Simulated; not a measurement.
OH on monolayer 1H WS2, one in a 3x3 cell, started at the site 'top S'

Host crystal: monolayer 1H WS2, with a band gap (PBE, scalar-relativistic without spin-orbit coupling).

Level of theory: r2SCAN, at the PBE geometry and the start's symmetry (plane waves to 500 eV, PAW).

Slab: 29 atoms; k 2x2x1, smearing 0.01 eV, dipole-corrected; single point; no symmetry held, on the structure that PBE left; spin-polarised, ending with about 1.0 μB a cell; orders that need a larger cell were not tried, no spin-orbit, no U, no dispersion correction. The program's check for a lower electronic state was not made. At the end it is bonded to S. In PBE it is, or lies within 0.03 eV of, the lowest of the starts that converged; the order may differ at this level.

- adsorption energy against H2O(g) − ½ H2(g) at the same level: 2.62 eV
- change of the step from the bottom to the top vacuum level, against the clean slab: 0.061 eV
- height of the binding atom over the mean of the host atoms within 0.3 Å of the top one: 1.890 Å
- magnetic moment of the cell: 1.00 μB
- nearest host atoms of the binding atom: S at 1.99 Å, S at 3.21 Å, S at 3.40 Å
- note: in the relaxation the adsorbate left its starting site by 0.6 Å
- cost: about 5 core-minutes (a rough figure)

A negative adsorption energy means that the adsorbate is more stable on the surface than in its reference.
